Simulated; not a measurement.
Input:

```
Ti2AlN
1.0
    2.99435     0.00000     0.00000
   -1.49717     2.59318     0.00000
    0.00000     0.00000    13.67213
Ti Al N
4 2 2
Direct
  0.33333   0.66667   0.08409
  0.66667   0.33333   0.91591
  0.66667   0.33333   0.58409
  0.33333   0.66667   0.41591
  0.33333   0.66667   0.75000
  0.66667   0.33333   0.25000
  0.00000   0.00000   0.00000
  0.00000   0.00000   0.50000
```

No spin polarisation.

Calculations: PBEsol, no SOC. Settings: 18×18×4 k-points, 0.05 eV Fermi–Dirac smearing.

### Question
What band gap does the calculation give?

### Answer
Zero.

### Question
Estimate the pressure (mean of the normal stresses, compression positive).

### Answer
-4.7 GPa.

### Question
What space group does the calculation give?

### Answer
P6_3/mmc (No. 194).

The cells carry an imposed strain or load. Stability against distortions was not tested. The final runs are not spin-polarised. The cell was made from Ti2AlN (space group P6_3/mmc, No. 194; a cell from a computed database, its experimental status unchecked) by this change: isotropic strain +1.02 %.
